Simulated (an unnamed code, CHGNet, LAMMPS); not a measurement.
How well does each level of theory give the equilibrium lattice constant a of L1₀ (CuAu-type) CoPt?

Reference value: 2.694 Å (measured, temperature not stated, not corrected to a static lattice, P4/mmm two-atom cell, a_fct/√2; as tabulated in Karoui et al. (2013), arXiv:1204.5845).

What do Lennard-Jones jacobson2022, CHGNet-r²SCAN, LDA, BLYP, PBE, RPBE, PBEsol-D3(BJ), r²SCAN-D4, B3LYP (VWN-RPA form) give, and how far is each from the reference?


| level (code) | value (Å) | difference (%) |
|---|---|---|
| Lennard-Jones jacobson2022 (LAMMPS) | 2.734 | +1.48 |
| CHGNet-r²SCAN | 2.716 | +0.82 |
| LDA (unnamed code) | 2.638 | -2.08 |
| BLYP (unnamed code) | 2.743 | +1.82 |
| PBE (unnamed code) | 2.694 | 0.00 |
| RPBE (unnamed code) | 2.712 | +0.67 |
| PBEsol-D3(BJ) (unnamed code) | 2.636 | -2.15 |
| r²SCAN-D4 (unnamed code) | 2.671 | -0.85 |
| B3LYP (VWN-RPA form) (unnamed code) | 2.837 | +5.31 |

Leaving aside Lennard-Jones jacobson2022 (doubt noted below): The reference's temperature isn't stated, so close values are not ranked against it. Off by more than 1.25 %, or 1.75 % on the side where a correction would as a rule narrow the miss (bounds picked here): B3LYP (VWN-RPA form) (+5.31 %, doubtful, see below), PBEsol-D3(BJ) (-2.15 %), LDA (-2.08 %), BLYP (+1.82 %).

The measured value isn't corrected to a static lattice, so vibrations enter the comparison. Spin-polarised runs: LDA (parallel moments), BLYP (parallel moments), PBE (parallel moments), RPBE (parallel moments), PBEsol-D3(BJ) (parallel moments), r²SCAN-D4 (parallel moments), B3LYP (VWN-RPA form) (parallel moments). Density-functional levels without +SOC have no spin–orbit coupling. Lennard-Jones jacobson2022: the pair parameters belong to the elements and are mixed by rule. Its cell is much shorter along c than PBE's (3.525 against 3.728 Å), so its a alone says little about how well it describes this lattice. The same holds for CHGNet-r²SCAN, whose c is 3.573 Å. Cutoffs and k meshes differ between the levels. B3LYP (VWN-RPA form) ran on 10×10×8 k-points, the other density functionals on 20×20×16. Its cell is wider than PBE's along a but shorter along c (3.665 against 3.728 Å), so it may belong to a higher electronic state or suffer from the coarser mesh, and its miss shouldn't be taken as the functional's own. The unnamed code's density-functional and Hartree–Fock values are scalar-relativistic unless marked +SOC, with PAW data made under PBE.

Empirical potentials (Lennard-Jones jacobson2022) are fitted to chosen data: where that held the value shown, agreement is built in, and what lay outside the fit can be far off. Machine-learned potentials (CHGNet-r²SCAN) are trained on DFT data: a solid inside that data is no test of them.

Differences are worked out from the printed values.

The unnamed code is an electronic-structure program.
